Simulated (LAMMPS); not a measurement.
Atomistic model of a symmetric tilt boundary about [1-10] in Mo (bcc), boundary plane (112) of one grain on (-1-12) of the other.

Method: classical force field (static), pair style meam, file MoCoNiVFeAlCr_2nn.meam (LAMMPS).

Starting crystal:

```cif
data_Mo2
_chemical_formula_sum 'Mo2'
_space_group_name_H-M_alt 'Im-3m'
_space_group_IT_number 229
_space_group_name_Hall '-I 4 2 3'
_cell_length_a 3.14656
_cell_length_b 3.14656
_cell_length_c 3.14656
_cell_angle_alpha 90.000
_cell_angle_beta 90.000
_cell_angle_gamma 90.000
loop_
_atom_site_label
_atom_site_type_symbol
_atom_site_symmetry_multiplicity
_atom_site_Wyckoff_symbol
_atom_site_fract_x
_atom_site_fract_y
_atom_site_fract_z
_atom_site_occupancy
Mo1 Mo 2 a 0.00000 0.00000 0.00000 1
```

Predict the disorientation (full cubic symmetry), the largest excess energy of an atom.

disorientation (full cubic symmetry): 60.00 °; largest excess energy of an atom: 0.13 eV.
